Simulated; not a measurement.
Take Ba in the bcc (W type) structure (space group Im-3m, No. 229; relaxed with 0.1 eV smearing) as the base.

```yaml
crystal:
  lattice:
    - [-2.51206, 2.51206, 2.51206]
    - [2.51206, -2.51206, 2.51206]
    - [2.51206, 2.51206, -2.51206]
  atoms:
    - { symbol: Ba, position: [0.00000, 0.00000, 0.00000] }
```

Cartesian axes are those of the cell as printed.

Level of theory: DFT with PBE, PAW potentials and a 420 eV plane-wave cutoff, no SOC.

Perturbation: the cell is scaled by 0.9750 in all directions; the atoms relax in the strained cell.

### Question
Predict the stress tensor and what it implies for the stiffness.

### Answer
Stress of the strained cell less that of the base (GPa, compression positive):
```
    0.7     0.0     0.0
    0.0     0.7     0.0
    0.0     0.0     0.7
```

Then B = −ΔP/(ΔV/V₀) with ΔV/V₀ = -0.0731 gives secant stiffness values (nonlinear terms included at this strain): B ≈ 10.0 GPa.

As a check, the harmonic strain energy −½ V₀ Δσ:ε is 11 meV/atom; the computed energy rise is 10 meV/atom.

Whether these cells are dynamically stable was not tested.
